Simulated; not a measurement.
**Response to strain in Mo**

Consider Mo in the bcc (W type) structure (space group Im-3m, No. 229; relaxed with 0.1 eV smearing).

```
CELL_PARAMETERS angstrom
     -1.57548     1.57548     1.57548
      1.57548    -1.57548     1.57548
      1.57548     1.57548    -1.57548
ATOMIC_POSITIONS crystal
  Mo 0.00000 0.00000 0.00000
```

Cartesian axes are those of the cell as printed.

Strains are applied to the cell and any free atomic positions relax; under biaxial strain the out-of-plane vector relaxes too.

All numbers come from r2SCAN (plane waves to 500 eV, PAW, spin-orbit coupling left out).

Candidates:
(a) biaxial strain −1.25 %, plane normal [111], relaxed out of plane
(b) biaxial strain −2.08 %, plane normal [111], relaxed out of plane
(c) biaxial strain −0.83 %, plane normal [111], relaxed out of plane

Notes on the quantities. in-plane stress: mean in-plane stress (compression positive).

### Question
Order them by in-plane stress, lowest first.

### Answer
(c) biaxial strain −0.83 %, plane normal [111], relaxed out of plane (+3.5 GPa), (a) biaxial strain −1.25 %, plane normal [111], relaxed out of plane (+5.3 GPa), (b) biaxial strain −2.08 %, plane normal [111], relaxed out of plane (+9.0 GPa)

Stability against distortions was not tested. The final runs are not spin-polarised.

The program is a first-principles code.
